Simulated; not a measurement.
Start of a relaxation of hcp Zr (0 0 1) on litharge SnO (0 0 1) (film strained to the substrate, started from cuts of the bulks and a machine-learned relaxation; slabs O12Sn18 and Zr20, which can lie off the formulas), prepared with a machine-learned potential:

```yaml
crystal:
  lattice:
    - [8.64916, 0.00000, 0.00382]
    - [-1.72983, 5.18949, -0.00844]
    - [-3.01532, 1.83438, 25.17926]
  atoms:
    - { symbol: O, position: [0.38470, 0.10777, 0.18556] }
    - { symbol: O, position: [0.71877, 0.77943, 0.18459] }
    - { symbol: O, position: [0.05165, 0.44044, 0.18635] }
    - { symbol: O, position: [0.38529, 0.60759, 0.18640] }
    - { symbol: O, position: [0.71710, 0.27860, 0.18465] }
    - { symbol: O, position: [0.05164, 0.94071, 0.18546] }
    - { symbol: Sn, position: [0.20562, 0.28704, 0.13984] }
    - { symbol: Sn, position: [0.53882, 0.96378, 0.13844] }
    - { symbol: Sn, position: [0.87132, 0.62935, 0.13831] }
    - { symbol: Sn, position: [0.48813, 0.58593, 0.04600] }
    - { symbol: Sn, position: [0.87050, 0.26749, 0.04621] }
    - { symbol: Sn, position: [0.17895, 0.76364, 0.04321] }
    - { symbol: O, position: [0.44728, 0.02477, 0.41260] }
    - { symbol: O, position: [0.78131, 0.69184, 0.41285] }
    - { symbol: O, position: [0.11458, 0.35039, 0.41405] }
    - { symbol: O, position: [0.44758, 0.52554, 0.41288] }
    - { symbol: O, position: [0.78127, 0.19112, 0.41258] }
    - { symbol: O, position: [0.11517, 0.85078, 0.41432] }
    - { symbol: Sn, position: [0.26748, 0.20221, 0.36728] }
    - { symbol: Sn, position: [0.60147, 0.87713, 0.36668] }
    - { symbol: Sn, position: [0.93606, 0.53583, 0.36724] }
    - { symbol: Sn, position: [0.56505, 0.42862, 0.23140] }
    - { symbol: Sn, position: [0.89695, 0.09401, 0.23133] }
    - { symbol: Sn, position: [0.23092, 0.75617, 0.23182] }
    - { symbol: Sn, position: [0.34683, 0.14958, 0.55211] }
    - { symbol: Sn, position: [0.64680, 0.94045, 0.55380] }
    - { symbol: Sn, position: [0.95585, 0.44468, 0.55152] }
    - { symbol: Sn, position: [0.62739, 0.35040, 0.45817] }
    - { symbol: Sn, position: [0.96086, 0.00342, 0.46036] }
    - { symbol: Sn, position: [0.29376, 0.67103, 0.46026] }
    - { symbol: Zr, position: [0.66651, 0.50059, 0.63002] }
    - { symbol: Zr, position: [0.87355, 0.12270, 0.65106] }
    - { symbol: Zr, position: [0.26247, 0.34726, 0.64169] }
    - { symbol: Zr, position: [0.47421, 0.91886, 0.65151] }
    - { symbol: Zr, position: [0.07827, 0.75758, 0.64042] }
    - { symbol: Zr, position: [0.50013, 0.49009, 0.74335] }
    - { symbol: Zr, position: [0.70314, 0.10103, 0.75067] }
    - { symbol: Zr, position: [0.10373, 0.30360, 0.74818] }
    - { symbol: Zr, position: [0.29316, 0.90367, 0.74684] }
    - { symbol: Zr, position: [0.88970, 0.68707, 0.74141] }
    - { symbol: Zr, position: [0.71695, 0.44259, 0.84993] }
    - { symbol: Zr, position: [0.93359, 0.05774, 0.85670] }
    - { symbol: Zr, position: [0.32223, 0.25428, 0.85616] }
    - { symbol: Zr, position: [0.52981, 0.84437, 0.84984] }
    - { symbol: Zr, position: [0.11958, 0.64637, 0.84565] }
    - { symbol: Zr, position: [0.56137, 0.36457, 0.95724] }
    - { symbol: Zr, position: [0.74511, 0.95846, 0.95625] }
    - { symbol: Zr, position: [0.15763, 0.21471, 0.96993] }
    - { symbol: Zr, position: [0.34818, 0.79422, 0.94502] }
    - { symbol: Zr, position: [0.95108, 0.59480, 0.94614] }
```

All values below come from PBE (plane waves to 420 eV, PAW). No spin–orbit coupling; the runs are not spin-polarised. Its k-point mesh 3×5×1, Fermi–Dirac width 0.05 eV.

Held fixed: cell quantities a, b, gamma; free forces relaxed under 0.04 eV/Å.

**Question.** What does it relax into, and how much energy is released?

**Answer.** The energy falls by 1.071 eV, and the end has space group P1.

```yaml
crystal:
  lattice:
    - [8.64912, 0.00028, -0.02433]
    - [-1.72969, 5.18829, 0.11434]
    - [-3.09719, 2.40225, 25.14275]
  atoms:
    - { symbol: O, position: [0.39005, 0.14331, 0.19864] }
    - { symbol: O, position: [0.72163, 0.81982, 0.19876] }
    - { symbol: O, position: [0.05754, 0.47386, 0.19784] }
    - { symbol: O, position: [0.38868, 0.64376, 0.19687] }
    - { symbol: O, position: [0.72433, 0.32015, 0.19931] }
    - { symbol: O, position: [0.05642, 0.97316, 0.19921] }
    - { symbol: Sn, position: [0.20960, 0.33354, 0.15216] }
    - { symbol: Sn, position: [0.54773, 0.00927, 0.15138] }
    - { symbol: Sn, position: [0.87594, 0.67169, 0.15040] }
    - { symbol: Sn, position: [0.53955, 0.68766, 0.04797] }
    - { symbol: Sn, position: [0.83465, 0.27774, 0.05099] }
    - { symbol: Sn, position: [0.18248, 0.72717, 0.04080] }
    - { symbol: O, position: [0.44206, 0.03071, 0.40090] }
    - { symbol: O, position: [0.77419, 0.70297, 0.39922] }
    - { symbol: O, position: [0.10644, 0.35866, 0.39885] }
    - { symbol: O, position: [0.44109, 0.53060, 0.39957] }
    - { symbol: O, position: [0.77284, 0.20307, 0.39966] }
    - { symbol: O, position: [0.10891, 0.85881, 0.39981] }
    - { symbol: Sn, position: [0.26258, 0.21999, 0.35388] }
    - { symbol: Sn, position: [0.59571, 0.89287, 0.35397] }
    - { symbol: Sn, position: [0.92969, 0.55770, 0.35356] }
    - { symbol: Sn, position: [0.56772, 0.45634, 0.24421] }
    - { symbol: Sn, position: [0.90174, 0.12073, 0.24458] }
    - { symbol: Sn, position: [0.23482, 0.78193, 0.24401] }
    - { symbol: Sn, position: [0.28577, 0.99729, 0.55026] }
    - { symbol: Sn, position: [0.64395, 0.96193, 0.55733] }
    - { symbol: Sn, position: [0.99601, 0.40407, 0.54719] }
    - { symbol: Sn, position: [0.62090, 0.34151, 0.44540] }
    - { symbol: Sn, position: [0.95478, 0.00659, 0.44773] }
    - { symbol: Sn, position: [0.28328, 0.66743, 0.44706] }
    - { symbol: Zr, position: [0.67395, 0.47793, 0.63547] }
    - { symbol: Zr, position: [0.88494, 0.10593, 0.65077] }
    - { symbol: Zr, position: [0.27173, 0.30649, 0.64218] }
    - { symbol: Zr, position: [0.47168, 0.90117, 0.65602] }
    - { symbol: Zr, position: [0.07800, 0.70864, 0.64564] }
    - { symbol: Zr, position: [0.50686, 0.47426, 0.74270] }
    - { symbol: Zr, position: [0.71728, 0.11477, 0.74758] }
    - { symbol: Zr, position: [0.11687, 0.31471, 0.74788] }
    - { symbol: Zr, position: [0.28678, 0.90527, 0.75046] }
    - { symbol: Zr, position: [0.88858, 0.68656, 0.74356] }
    - { symbol: Zr, position: [0.70844, 0.37131, 0.85055] }
    - { symbol: Zr, position: [0.93686, 0.00095, 0.85488] }
    - { symbol: Zr, position: [0.31920, 0.21321, 0.85567] }
    - { symbol: Zr, position: [0.53962, 0.78191, 0.84768] }
    - { symbol: Zr, position: [0.10869, 0.57270, 0.85043] }
    - { symbol: Zr, position: [0.55421, 0.37928, 0.95639] }
    - { symbol: Zr, position: [0.74724, 0.97775, 0.95264] }
    - { symbol: Zr, position: [0.15206, 0.20971, 0.96280] }
    - { symbol: Zr, position: [0.35421, 0.78597, 0.94208] }
    - { symbol: Zr, position: [0.94125, 0.58144, 0.94742] }
```
